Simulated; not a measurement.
Subject: the formation energy of the neutral V_B in BN (wurtzite, P6₃mc). Reaction: 64 BN (wurtzite) → cell A + B (R-3m).

Cell A: a supercell of 128 sites of BN (wurtzite, P6₃mc) with one empty B site amid 4 N; an odd number of electrons; spin state with PBE: parallel moments, net moment 3.0 μB a cell, k-point mesh 3×3×3.
```
CELL_PARAMETERS angstrom
     10.21833     0.00000     0.00000
     -5.10916     8.84933     0.00000
      0.00000     0.00000     8.44905
ATOMIC_POSITIONS crystal
  B  0.08344 0.16656 0.25098
  N  0.16667 0.08333 0.29541
  N  0.08308 0.16692 0.06061
  B  0.16667 0.08333 0.99801
  B  0.08279 0.16721 0.74818
  N  0.16667 0.08333 0.80944
  N  0.07542 0.17458 0.56802
  B  0.16715 0.33243 0.49939
  B  0.08338 0.41659 0.25014
  N  0.16671 0.33323 0.31264
  N  0.08331 0.41673 0.06278
  B  0.16683 0.33368 0.99989
  B  0.08342 0.41694 0.75014
  N  0.16705 0.33400 0.81305
  N  0.08315 0.41769 0.56286
  B  0.16732 0.58366 0.49958
  B  0.08338 0.66679 0.25014
  N  0.16680 0.58340 0.31265
  N  0.08331 0.66658 0.06278
  B  0.16671 0.58335 0.00017
  B  0.08342 0.66649 0.75014
  N  0.16670 0.58335 0.81287
  N  0.08315 0.66546 0.56286
  B  0.16715 0.83472 0.49939
  B  0.08344 0.91687 0.25098
  N  0.16671 0.83349 0.31264
  N  0.08308 0.91616 0.06061
  B  0.16683 0.83316 0.99989
  B  0.08279 0.91558 0.74818
  N  0.16705 0.83306 0.81305
  N  0.07542 0.90083 0.56802
  B  0.41528 0.08285 0.49939
  B  0.33313 0.16656 0.25098
  N  0.41651 0.08329 0.31264
  N  0.33384 0.16692 0.06061
  B  0.41684 0.08317 0.99989
  B  0.33442 0.16721 0.74818
  N  0.41694 0.08295 0.81305
  N  0.34917 0.17458 0.56802
  B  0.41528 0.33243 0.49939
  B  0.33327 0.41654 0.25013
  N  0.41651 0.33323 0.31264
  N  0.33335 0.41671 0.06287
  B  0.41684 0.33368 0.99989
  B  0.33339 0.41678 0.74999
  N  0.41694 0.33400 0.81305
  N  0.33324 0.41649 0.56280
  B  0.41661 0.58322 0.50001
  B  0.33340 0.66670 0.24997
  N  0.41666 0.58331 0.31270
  N  0.33336 0.66668 0.06272
  B  0.41668 0.58336 0.00007
  B  0.33339 0.66669 0.75004
  N  0.41671 0.58342 0.81270
  N  0.33344 0.66672 0.56267
  B  0.41661 0.83339 0.50001
  B  0.33327 0.91673 0.25013
  N  0.41666 0.83334 0.31270
  N  0.33335 0.91665 0.06287
  B  0.41668 0.83332 0.00007
  B  0.33339 0.91661 0.74999
  N  0.41671 0.83329 0.81270
  N  0.33324 0.91676 0.56280
  B  0.66634 0.08268 0.49958
  B  0.58321 0.16662 0.25014
  N  0.66660 0.08320 0.31265
  N  0.58342 0.16669 0.06278
  B  0.66665 0.08329 0.00017
  B  0.58351 0.16658 0.75014
  N  0.66665 0.08330 0.81287
  N  0.58454 0.16685 0.56286
  B  0.66678 0.33339 0.50001
  B  0.58321 0.41659 0.25014
  N  0.66666 0.33333 0.31281
  N  0.58342 0.41673 0.06278
  B  0.66666 0.33333 0.00010
  B  0.58351 0.41694 0.75014
  N  0.66667 0.33334 0.81276
  N  0.58454 0.41769 0.56286
  B  0.66634 0.58366 0.49958
  B  0.58330 0.66670 0.24997
  N  0.66660 0.58340 0.31265
  N  0.58332 0.66668 0.06272
  B  0.66665 0.58335 0.00017
  B  0.58331 0.66669 0.75004
  N  0.66665 0.58335 0.81287
  N  0.58328 0.66672 0.56267
  B  0.66678 0.83339 0.50001
  B  0.58330 0.91660 0.24997
  N  0.66669 0.83334 0.31270
  N  0.58332 0.91664 0.06272
  B  0.66664 0.83332 0.00007
  B  0.58331 0.91661 0.75004
  N  0.66658 0.83329 0.81270
  N  0.58328 0.91656 0.56267
  B  0.91757 0.08285 0.49939
  B  0.83341 0.16662 0.25014
  N  0.91677 0.08329 0.31264
  N  0.83327 0.16669 0.06278
  B  0.91632 0.08317 0.99989
  B  0.83306 0.16658 0.75014
  N  0.91600 0.08295 0.81305
  N  0.83231 0.16685 0.56286
  B  0.91661 0.33339 0.50001
  B  0.83333 0.41667 0.25008
  N  0.91667 0.33333 0.31281
  N  0.83333 0.41667 0.06277
  B  0.91667 0.33333 0.00010
  B  0.83333 0.41667 0.75023
  N  0.91666 0.33334 0.81276
  N  0.83333 0.41667 0.56274
  B  0.91661 0.58322 0.50001
  B  0.83341 0.66679 0.25014
  N  0.91667 0.58334 0.31281
  N  0.83327 0.66658 0.06278
  B  0.91667 0.58334 0.00010
  B  0.83306 0.66649 0.75014
  N  0.91666 0.58333 0.81276
  N  0.83231 0.66546 0.56286
  B  0.91757 0.83472 0.49939
  B  0.83346 0.91673 0.25013
  N  0.91677 0.83349 0.31264
  N  0.83329 0.91665 0.06287
  B  0.91632 0.83316 0.99989
  B  0.83322 0.91661 0.74999
  N  0.91600 0.83306 0.81305
  N  0.83351 0.91676 0.56280
```

Reference: B (R-3m), 12 atoms in the cell, k-point mesh 8×8×8 on the run's own vectors. Conventional cell: a = b = 4.899 Å, c = 12.546 Å, α = β = 90.00°, γ = 120.00°.

Reference: BN (wurtzite, P6₃mc), 128 atoms in the cell, the relaxed perfect crystal repeated, atoms not moved again, k-point mesh 3×3×3 on the run's own vectors.

Plane-wave PAW calculations with the program, its default PAW set, cutoff 420 eV, 500 eV for r2SCAN. The structures are at rest with PBE, within the held lattices; other levels are single points on them. HSE06 runs on coarser k-point meshes, mended by the PBE difference between the two meshes. Neutral cells; Fermi-Dirac smearing of at most 0.05 eV in the solids, energies taken to zero width. The lattices are those relaxed with PBE, so at other levels the solids can be strained, which adds to the spread. Larger cells are relaxed from a start prepared with the learned potential CHGNet, on a coarser mesh till forces fall under 0.03 eV/Å, which some starts already meet. A dispersion term (D3(BJ), or D4 for r2SCAN) was computed beside these levels and is taken off wherever the name lacks it. The PAW files were made for PBE and serve at the other functionals too. Space groups of crystals are read within 0.01 Å. Nuclei at rest; no vibrational terms. The structures are the rest points that the relaxations reached, not proven lowest. No search over spin orders was made beyond those shown. Values are for these cell sizes. Mesh and cell size may move defect energies by 0.1 eV or more. The value holds for the reservoirs listed; other chemical potentials shift it. Cell A has symmetry P3m1 within 0.02 Å and got no random move, so less symmetric positions, which may lie lower, weren't tried.

Question: Give the value at the level r2SCAN.

Answer: 7.91 eV, for 64 BN (wurtzite) → cell A + B (R-3m).

Question: List the value at the remaining levels and say how far they part.

Answer: 
| Level | value (eV) | less r2SCAN |
|---|---|---|
| HSE06 | 8.52 | 0.61 |

The levels shown span 0.61 eV, from r2SCAN (7.91) to HSE06 (8.52).
